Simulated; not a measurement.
**A computed series for BaTe: pressure series**

Consider BaTe in the rock salt structure (space group Fm-3m, No. 225; a = 6.9414 Å).

Cell and atoms are relaxed at each pressure.

All numbers come from PBEsol/PAW, no SOC.

| pressure (GPa) | volume per atom (Å³/atom) |
|---|---|
| -2 | 44.963 |
| -1 | 43.231 |
| 0 | 41.808 |
| 0.3 | 41.406 |
| 0.7 | 40.947 |
| 3 | ? |
| 5 | 37.094 |
| 7.5 | 35.517 |
| 10 | 34.207 |

Problem. Fit the third-order Birch–Murnaghan form P(V) = (3B₀/2)[(V₀/V)^(7/3) − (V₀/V)^(5/3)]·[1 + (3/4)(B₀′ − 4)((V₀/V)^(2/3) − 1)] (squares taken in P) to the rows shown and predict the withheld row.

Solution. Least squares on the printed values gives V₀ = 41.806 Å³/atom, B₀ = 32.2 GPa, B₀′ = 4.3; this predicts 38.649 Å³/atom, and the run gives 38.648 Å³/atom, in agreement.

Load acts through the strain it causes; cell and atoms are relaxed under it. No phonon test of stability was made. No other phases were tried under pressure.
